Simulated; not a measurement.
```yaml
crystal:
  lattice:
    - [4.68105, 0.00000, 0.00000]
    - [-2.34052, 4.05391, 0.00000]
    - [0.00000, 0.00000, 66.84918]
  atoms:
    - { symbol: Mg, position: [0.00000, 0.00000, 0.99962] }
    - { symbol: Te, position: [0.00000, 0.00000, 0.04186] }
    - { symbol: Mg, position: [0.33333, 0.66667, 0.05513] }
    - { symbol: Te, position: [0.33333, 0.66667, 0.09733] }
    - { symbol: Mg, position: [0.66667, 0.33333, 0.11059] }
    - { symbol: Te, position: [0.66667, 0.33333, 0.15280] }
    - { symbol: Mg, position: [0.00000, 0.00000, 0.16606] }
    - { symbol: Te, position: [0.00000, 0.00000, 0.20827] }
    - { symbol: Mg, position: [0.33333, 0.66667, 0.22153] }
    - { symbol: Te, position: [0.33333, 0.66667, 0.26374] }
    - { symbol: Mg, position: [0.66667, 0.33333, 0.27700] }
    - { symbol: Te, position: [0.66667, 0.33333, 0.31921] }
    - { symbol: Mg, position: [0.00000, 0.00000, 0.33247] }
    - { symbol: Te, position: [0.00000, 0.00000, 0.37468] }
    - { symbol: Mg, position: [0.33333, 0.66667, 0.38794] }
    - { symbol: Te, position: [0.33333, 0.66667, 0.43015] }
    - { symbol: Mg, position: [0.66667, 0.33333, 0.44341] }
    - { symbol: Te, position: [0.66667, 0.33333, 0.48562] }
    - { symbol: Mg, position: [0.00000, 0.00000, 0.49888] }
    - { symbol: Te, position: [0.00000, 0.00000, 0.54109] }
    - { symbol: Mg, position: [0.33333, 0.66667, 0.55435] }
    - { symbol: Te, position: [0.33333, 0.66667, 0.59655] }
    - { symbol: Mg, position: [0.66667, 0.33333, 0.60982] }
    - { symbol: Te, position: [0.66667, 0.33333, 0.65202] }
    - { symbol: Mg, position: [0.00000, 0.00000, 0.66528] }
    - { symbol: Te, position: [0.00000, 0.00000, 0.70749] }
    - { symbol: Mg, position: [0.33333, 0.66667, 0.72075] }
    - { symbol: Te, position: [0.33333, 0.66667, 0.76296] }
    - { symbol: Mg, position: [0.66667, 0.33333, 0.77622] }
    - { symbol: Te, position: [0.66667, 0.33333, 0.81843] }
    - { symbol: Mg, position: [0.00000, 0.00000, 0.83169] }
    - { symbol: Te, position: [0.00000, 0.00000, 0.87390] }
    - { symbol: Mg, position: [0.33333, 0.66667, 0.88705] }
    - { symbol: Te, position: [0.33333, 0.66667, 0.92922] }
    - { symbol: Cd, position: [0.66667, 0.33333, 0.94368] }
    - { symbol: Te, position: [0.66667, 0.33333, 0.98659] }
```

Calculation: PBE (plane waves to 420 eV, PAW). No spin–orbit coupling; with elements this heavy it can move edges by tenths of an eV. Its k-point mesh 6×6×1, Fermi–Dirac width 0.01 eV.

**Question.** This cell holds two materials in layers. Name them, and give its gap.

**Answer.** A (111) superlattice of 17 double layers of MgTe and 1 of CdTe (both in the zinc blende type), in-plane lattice that of CdTe; the cell holds Mg17Te18Cd1 (MgTe held in this type, which need not be the stable form).
```
Item                                                                                     Value
-----------------------------------------------------------------------  ---------------------
strain of bulk MgTe held on this lattice, in plane and along the normal  +1.69 %, then -1.34 %
PBE gap of the superlattice over the mesh and listed points off it                     1.67 eV
```
